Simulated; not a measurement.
A structure of bcc W (0 0 1) on antifluorite Mg2Si (0 0 1) (film strained to the substrate, started from cuts of the bulks and a machine-learned relaxation; slabs Mg10Si6 and W12, which can lie off the formulas) off equilibrium:

```xyz
28
Lattice="4.4995 0.0000 0.0153 0.0000 4.4995 0.0156 -0.2771 1.9755 26.4476" Properties=species:S:1:pos:R:3 pbc="T T T"
Mg     2.1939     4.6708     2.0986
Mg    -0.1410     2.3496     2.1000
Mg     2.2752     4.5385     8.4371
Mg     0.0222     2.2902     8.4799
Mg     0.0111     2.2886     5.2896
Mg     2.2497     4.5315     5.2706
Mg     1.9860     4.5437    14.7781
Mg    -0.1130     2.3015    14.8619
Mg    -0.0022     2.2870    11.6544
Mg     2.2684     4.5452    11.6198
Si    -0.0345     4.5737     3.7055
Si     2.0098     2.5129     0.4535
Si     0.0158     4.5408    10.0305
Si     2.2587     2.2852     6.8798
Si    -0.4527     4.5517    16.4669
Si     2.1951     2.2946    13.2076
W      1.7318     2.2940    19.2539
W      3.9917     4.5436    19.2569
W      1.7626     4.5490    17.7103
W      3.9843     2.2985    17.7344
W      1.7167     2.2775    22.4576
W      3.9737     4.5294    22.4760
W      1.7323     4.5355    20.9026
W      3.9735     2.2869    20.9055
W      1.7036     2.2600    25.6381
W      3.9671     4.5206    25.6571
W      1.7165     4.5194    24.1217
W      3.9600     2.2735    24.1107
```

Method: PBE (plane waves to 420 eV, PAW). No spin–orbit coupling; the runs are not spin-polarised. Its k-point mesh 7×7×1, Fermi–Dirac width 0.05 eV.

What forces act on the atoms (eV/Å, in the order given), and what is the pressure?


```json
[
 {"atom": "Mg1", "Fx": "-0.020", "Fy": "-0.011", "Fz": "0.391"},
 {"atom": "Mg2", "Fx": "0.018", "Fy": "0.018", "Fz": "0.369"},
 {"atom": "Mg3", "Fx": "-0.017", "Fy": "-0.018", "Fz": "0.065"},
 {"atom": "Mg4", "Fx": "-0.036", "Fy": "0.013", "Fz": "-0.086"},
 {"atom": "Mg5", "Fx": "-0.040", "Fy": "0.030", "Fz": "0.051"},
 {"atom": "Mg6", "Fx": "-0.049", "Fy": "0.046", "Fz": "0.118"},
 {"atom": "Mg7", "Fx": "0.049", "Fy": "0.002", "Fz": "-0.322"},
 {"atom": "Mg8", "Fx": "-0.013", "Fy": "-0.008", "Fz": "-0.435"},
 {"atom": "Mg9", "Fx": "-0.043", "Fy": "0.013", "Fz": "-0.139"},
 {"atom": "Mg10", "Fx": "-0.085", "Fy": "-0.006", "Fz": "-0.056"},
 {"atom": "Si11", "Fx": "0.015", "Fy": "0.018", "Fz": "-0.098"},
 {"atom": "Si12", "Fx": "-0.021", "Fy": "0.016", "Fz": "-0.354"},
 {"atom": "Si13", "Fx": "-0.045", "Fy": "0.000", "Fz": "0.135"},
 {"atom": "Si14", "Fx": "-0.011", "Fy": "0.035", "Fz": "-0.094"},
 {"atom": "Si15", "Fx": "-0.047", "Fy": "0.004", "Fz": "0.331"},
 {"atom": "Si16", "Fx": "-0.044", "Fy": "-0.005", "Fz": "0.131"},
 {"atom": "W17", "Fx": "0.033", "Fy": "-0.018", "Fz": "-0.345"},
 {"atom": "W18", "Fx": "-0.041", "Fy": "-0.007", "Fz": "0.530"},
 {"atom": "W19", "Fx": "0.295", "Fy": "0.006", "Fz": "0.671"},
 {"atom": "W20", "Fx": "-0.101", "Fy": "-0.014", "Fz": "0.582"},
 {"atom": "W21", "Fx": "0.077", "Fy": "0.028", "Fz": "0.195"},
 {"atom": "W22", "Fx": "-0.055", "Fy": "-0.013", "Fz": "0.093"},
 {"atom": "W23", "Fx": "-0.076", "Fy": "0.008", "Fz": "-0.104"},
 {"atom": "W24", "Fx": "0.094", "Fy": "-0.024", "Fz": "-0.174"},
 {"atom": "W25", "Fx": "-0.060", "Fy": "-0.175", "Fz": "-0.626"},
 {"atom": "W26", "Fx": "0.201", "Fy": "0.047", "Fz": "-0.627"},
 {"atom": "W27", "Fx": "-0.010", "Fy": "0.028", "Fz": "-0.519"},
 {"atom": "W28", "Fx": "0.031", "Fy": "-0.012", "Fz": "0.317"}
]
```

Pressure: -1.11 GPa.
